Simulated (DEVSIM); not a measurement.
**Schottky contact on n-type In0.49Ga0.51P**

Device: Schottky contact on n-type In0.49Ga0.51P, at 300 K.

```
layer (left to right)       material  thickness (μm)  Nd (cm⁻³)  τn (s)  τp (s)
---------------------  -------------  --------------  ---------  ------  ------
1                      In0.49Ga0.51P           0.590     1.5e17  2.3e-8  2.3e-8
```

Left contact: Schottky, work function 4.91 eV, emission velocity 2.1e6 cm/s. Right contact: ohmic. Voltage is applied to the left contact. Recombination: SRH at mid-gap, Auger. Mobility is μmin + (μ − μmin)/(1 + (N/Nref)^α).

Constants are typed, rounded textbook-type inputs, not results; the design itself was drawn at random and stands for no fabricated device. Values at 300 K.

| parameter | In0.49Ga0.51P |
|---|---|
| gap (eV) | 1.89 |
| affinity (eV) | 4 |
| permittivity | 11.8 |
| Nc (cm⁻³) | 9e17 |
| Nv (cm⁻³) | 1.3e19 |
| μn (cm²/Vs) | 1500 |
| μp (cm²/Vs) | 80 |
| μn,min | 400 |
| μp,min | 15 |
| Nref,n | 2e16 |
| Nref,p | 1.5e17 |
| αn | 0.7 |
| αp | 0.8 |
| Cn (cm⁶/s) | 3e-30 |
| Cp (cm⁶/s) | 3e-30 |

Model (solved in DEVSIM): 1D drift-diffusion, Boltzmann statistics, complete ionisation; no tunnelling, impact ionisation, image-force lowering or self-heating. Metal contacts follow the ideal Schottky-Mott rule: no Fermi-level pinning, no interface dipoles.

```
Quantity                                            Result
---------------------------------------------  -----------
Potential step across the device at zero bias      0.864 V
Largest field in the device at zero bias       200000 V/cm
Dark forward voltage at 1 A/cm²                    0.585 V
Dark forward voltage at 100 A/cm²                  0.705 V
```

Small-signal capacitance in reverse bias (quasi-static):

```tsv
V (V)	C (nF/cm²)
-0.1	116
-0.25	107
-0.5	96.9
-0.75	88.9
-1	82.6
-1.5	73.3
-2	66.5
-2.5	61.3
-3.25	55.4
-4	50.9
-5	46.4
```

Dark forward current:

(V (V), J (A/cm²)): (0.05, 9.1e-10); (0.10, 7.2e-9); (0.15, 5.1e-8); (0.20, 3.5e-7); (0.25, 2.4e-6); (0.30, 1.7e-5); (0.35, 0.00012); (0.40, 0.00080); (0.45, 0.0055); (0.50, 0.038); (0.55, 0.26); (0.60, 1.8); (0.65, 12); (0.70, 85); (0.75, 540); (0.80, 2700)
